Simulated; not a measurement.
CaCl2: response to strain

The parent structure is CaCl2 (space group Pnnm, No. 58; a = 6.197 Å, b = 6.420 Å, c = 4.125 Å). Axes: x, y, z lie along a, b, c of the conventional cell.

Strains are applied to the cell and any free atomic positions relax; under biaxial strain the out-of-plane vector relaxes too.

Levels (PAW): PBEsol (420 eV, no spin-orbit coupling); r2SCAN (500 eV, spin-orbit coupling left out); HSE06 (420 eV, no SOC).

Band gaps by level, all at the geometries relaxed with PBEsol:

```csv
case,PBEsol,r2SCAN,HSE06
base,5.36 eV,6.04 eV,7.05 eV
"biaxial strain −3.92 %, plane normal [001], relaxed out of plane",5.35 eV,6.03 eV,6.99 eV
"biaxial strain −0.90 %, plane normal [001], relaxed out of plane",5.41 eV,6.09 eV,7.10 eV
"biaxial strain +1.92 %, plane normal [001], relaxed out of plane",5.23 eV,5.93 eV,6.93 eV
isotropic strain +1.90 %,5.26 eV,5.95 eV,6.84 eV
```

Single points use the geometry relaxed with PBEsol. HSE06 gaps are upper bounds (no full band path). Whether these cells are dynamically stable was not tested.
